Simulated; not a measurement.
## Worked energetics: Si(100)-2x1:H with two OH

Periodic model of Si(100)-2x1:H with two OH, 5 layers (cell 7.7 x 15.3 Å; k mesh 2x1x1). All values below come from PBE-D3(BJ) (plane waves to 420 eV, PAW). The slab states were run without spin polarisation. Energies are electronic; tops by NEB or saddle search, between relaxed ends that need not be the lowest states, on an unconverged cell and mesh. A partial Hessian shows a single imaginary mode at the top, within the atoms moved.

Elementary step: BH3 exchanges a ligand with a surface O-H group and H2 forms.

The adsorption energy of BH3 at the start, against the free BH3 and the surface before it arrives, is -1.28 eV.

Total energies of the cell in eV (only differences have meaning):

```
state               energy (eV)
------------------  -----------
start                -27158.949
top of the barrier   -27157.780
end                  -27159.140
```

Work out the barrier, the reaction energy, the back barrier, whether reaction or desorption wins, the rate at 473 K and the temperature at which it reaches one per second, for an assumed prefactor of 1e13 per second.

Barrier = -27157.780 - (-27158.949) = 1.17 eV. Reaction energy = -27159.140 - (-27158.949) = -0.19 eV. Back barrier = -27157.780 - (-27159.140) = 1.36 eV.
Against the free BH3 and the slab the top lies at adsorption energy + barrier = -1.28 + 1.17 = -0.11 eV, below the separated reactants, so on energy alone an adsorbed molecule reacts more readily than it leaves.
With equal prefactors, reaction over desorption at 473 K = exp((1.28 - 1.17) / 0.0408) = about 10^1.2; desorption usually has the larger prefactor, which lowers this ratio.
With an assumed prefactor of 1e13 per second, the rate at 473 K (kT = 0.0408 eV) is 1e13 x exp(-1.17 / 0.0408) = about 10^0.5 per second, and it reaches one per second at T = 1.17 / (8.617e-5 x ln 1e13) = about 450 K. A hydrogen atom moves in this step, so zero-point energy and tunnelling, left out here, usually make it faster, above all at low temperature.

Here BH3 is the monomer.
